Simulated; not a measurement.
Base system: ZnSe in the rock salt structure (space group Fm-3m, No. 225; a = 5.2711 Å; a hypothetical phase, not in the database extracts checked; relaxed with 0.1 eV smearing). Axes: x, y, z lie along the cube axes.

All numbers come from an electronic-structure code, PBEsol, PAW, cutoff 420 eV, without spin-orbit coupling.

Modification: uniaxial strain ε_yy = +1.13 %, all other strain components held at zero, atoms relaxed at fixed cell.

Problem. Predict the stress tensor and what it implies for the stiffness.

Solution. Stress of the strained cell less that of the base (GPa, compression positive):
```
   -0.6     0.0     0.0
    0.0    -1.4     0.0
    0.0     0.0    -0.6
```

Then −Δσ_ii/ε with ε = 0.0113 gives relaxed-ion elastic constants: C22 ≈ 128 GPa, C12 ≈ 53 GPa and C23 ≈ 53 GPa.

Whether these cells are dynamically stable was not tested. All final runs are without spin polarisation.
